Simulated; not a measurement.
zinc blende BAs, (110) cell, strained to ZnO (held in plane at the lattice of ZnO): strain -3.98 and -3.98 % in plane, +1.40 % along the normal after relaxing.

```xyz
4
Lattice="3.2656 0.0000 0.0000 0.0000 4.6181 0.0000 0.0000 0.0000 3.4485" Properties=species:S:1:pos:R:3 pbc="T T T"
B      0.0000    -0.0143     0.0000
As     1.6328     1.1689     0.0000
B      1.6328     2.2947     1.7242
As     0.0000     3.4779     1.7242
```

Methods: PBE (plane waves to 420 eV, PAW); PBE with spin-orbit coupling (plane waves to 420 eV, PAW); HSE06 (plane waves to 420 eV, PAW). Geometries and values that name no level are of the first. Values not marked SOC have no spin–orbit coupling; PBE gaps are too small against experiment. Its k-point mesh 10×7×9, Fermi–Dirac width 0.01 eV. HSE06 ran on meshes of its own (6×4×6); its edges and gaps are taken over the mesh and over extra points off it, mostly where PBE has its edges.

All levels ran on one geometry.

| level | mesh | gap (eV) | valence edge over the mean potential (eV) | conduction edge (eV) |
|---|---|---|---|---|
| PBE | 10×7×9 | 0.41 | 4.88 | 5.29 |
| HSE06 | 6×4×6 | … | … | … |
| PBE+SOC | 10×7×9 | 0.36 | 4.93 | 5.29 |

What belongs in the gaps?


- HSE06, gap (eV): 1.03
- HSE06, valence edge over the mean potential (eV): 4.50
- HSE06, conduction edge (eV): 5.53
